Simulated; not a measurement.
Take SnSe2 in the CdI2 type structure (space group P-3m1, No. 164; a = 3.840 Å, c = 6.007 Å; layered, stacked along the Cartesian z axis) as the base. Axes: x lies along a and z along c of the hexagonal cell.

Method: PBE-D3(BJ), PAW, cutoff 420 eV, no SOC.

The change: uniaxial strain ε_xx = +3.00 %, all other strain components held at zero, atoms relaxed at fixed cell.

**Question.** Predict the stress tensor and what it implies for the stiffness.

**Answer.** Stress of the strained cell less that of the base (GPa, compression positive):
```
  -2.74    0.00    0.00
   0.00   -0.82    0.03
   0.00    0.03   -0.50
```

Then −Δσ_ii/ε with ε = 0.0300 gives secant stiffness values (nonlinear terms included at this strain): C11 ≈ 91 GPa, C12 ≈ 27 GPa and C13 ≈ 17 GPa.

As a check, the harmonic strain energy −½ V₀ Δσ:ε is 6.6 meV/atom; the computed energy rise is 6.8 meV/atom.

Stability against distortions was not tested.
